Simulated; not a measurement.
## PbTe, pressure series

Base system: PbTe in the rock salt structure (space group Fm-3m, No. 225; a = 6.534 Å).

Cell and atoms are relaxed at each pressure.

All numbers come from r2SCAN, PAW, 500 eV (without spin-orbit coupling).

Before the change:

Band gap: 1.09 eV

Question: The aim is a band gap between 0.84 eV and 0.90 eV. Which of these changes reaches it?
A. pressure 10 GPa
B. pressure −1 GPa
C. pressure 0.7 GPa
D. pressure 1.5 GPa
E. pressure 5 GPa

Answer: E, pressure 5 GPa. It gives 0.86 eV; pressure 0.7 GPa gives 1.06 eV; pressure 10 GPa gives 0.65 eV; pressure −1 GPa gives 1.14 eV; pressure 1.5 GPa gives 1.02 eV. Changes not listed may reach it too

With Pb and Te present, leaving out spin-orbit coupling can change the band edges. Load acts through the strain it causes; cell and atoms are relaxed under it. Whether these cells are dynamically stable was not tested. No other phases were tried under pressure.
